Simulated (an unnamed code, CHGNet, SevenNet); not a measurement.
LaF3 (P6₃/mmc, No. 194, 8 atoms in the cell; start mp-8354; a measured phase of this formula has another space group): volume per atom by level of theory

No measured value is used here.

```tsv
level (code)	value (Å³/atom)
CHGNet-r²SCAN	13.66
SevenNet-0	14.03
SevenNet-l3i5	14.05
LDA (unnamed code)	12.97
PBE (unnamed code)	14.09
PBEsol (unnamed code)	13.45
PBE-D3(BJ) (unnamed code)	13.86
PBE-D4 (unnamed code)	13.87
r²SCAN (unnamed code)	13.75
r²SCAN-D4 (unnamed code)	13.67
r²SCAN+rVV10 (unnamed code)	13.59
```

CHGNet-r²SCAN, SevenNet-0, SevenNet-l3i5, LDA, PBE, PBEsol, PBE-D3(BJ), PBE-D4, r²SCAN, r²SCAN-D4, r²SCAN+rVV10: the relaxation could not lower the start's symmetry, so the cell can be a saddle point above a distorted one. The unnamed code's density-functional and Hartree–Fock values are scalar-relativistic unless marked +SOC, with PAW data made under PBE.

Machine-learned potentials (CHGNet-r²SCAN, SevenNet-0, SevenNet-l3i5) are trained on DFT data: a solid inside that data is no test of them.

A start named mp-… is a Materials Project structure, which need not be a measured phase.

The unnamed code is an electronic-structure program.
